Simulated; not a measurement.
Inside the gap of an insulator the Bloch states are evanescent, with a wavenumber k + iκ along the transport direction.

Here is the system:

```
CELL_PARAMETERS angstrom
      3.85047     0.00000     0.00000
     -1.92523     3.33460     0.00000
      1.92523     1.11153     3.14389
ATOMIC_POSITIONS crystal
  Li 0.00000 0.00000 0.00000
  Br 0.00000 0.50000 0.50000
```

The cell is taken as given; by r2SCAN it stands under a pressure of 0.6 GPa.

Transport runs along the normal of the first two printed cell vectors, the (111) plane of the conventional cell.

The gap is the functional's own. No spin-orbit coupling. Mid-gap values are those at the computed energy nearest the middle.

Compute, with r2SCAN, the band gap and the smallest decay constant κ at mid-gap.

Gap 5.97 eV on a 12×12×12 mesh; κ = 0.346 1/Å, at the zone centre.
